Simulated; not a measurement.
cubic perovskite BaHfO3, (001) cell, strained to SrSnO3 (untilted and non-polar, as the cell's symmetry holds it, where a distortion can lie lower; held in plane at the lattice of SrSnO3): strain -2.36 and -2.36 % in plane, +1.30 % along the normal after relaxing.

```yaml
crystal:
  lattice:
    - [4.10695, 0.00000, 0.00000]
    - [0.00000, 4.10695, 0.00000]
    - [0.00000, 0.00000, 4.26103]
  atoms:
    - { symbol: Ba, position: [0.00000, 0.00000, 0.00000] }
    - { symbol: O, position: [0.50000, 0.50000, 0.00000] }
    - { symbol: Hf, position: [0.50000, 0.50000, 0.50000] }
    - { symbol: O, position: [0.50000, 0.00000, 0.50000] }
    - { symbol: O, position: [0.00000, 0.50000, 0.50000] }
```

Levels used, each named beside its values: PBE (plane waves to 420 eV, PAW); HSE06 (plane waves to 420 eV, PAW). Geometries and values that name no level are of the first. No spin–orbit coupling; PBE gaps are too small against experiment. Its k-point mesh 8×8×7, Fermi–Dirac width 0.01 eV. HSE06 ran on meshes of its own (5×5×5); its edges and gaps are taken over the mesh and over extra points off it, mostly where PBE has its edges.

All levels ran on one geometry.

```tsv
level	mesh	gap (eV)	valence edge over the mean potential (eV)	conduction edge (eV)
PBE	8×8×7	3.58	4.47	8.06
HSE06	5×5×5	5.10	3.41	8.52
```
